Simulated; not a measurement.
GaP, thickness series

Consider GaP in the zinc blende structure (space group F-43m, No. 216; a = 5.5060 Å). Axes: x, y, z lie along the cube axes.

Free-standing slabs (2 atom(s) a layer) normal to [110] with 15 Å of vacuum; in-plane cell held at bulk.

Computed with PBE, no spin-orbit coupling.

Problem. Only one of these has no band gap. Which?
A) 1 layer
B) 6 layers
C) 5 layers

Solution. A, 1 layer. Computed: 6 layers: 1.19 eV; 1 layer: zero; 5 layers: 1.05 eV

No phonon test of stability was made. The final runs are not spin-polarised. A zero or small gap of GaP can be the functional's error rather than a property of the material.
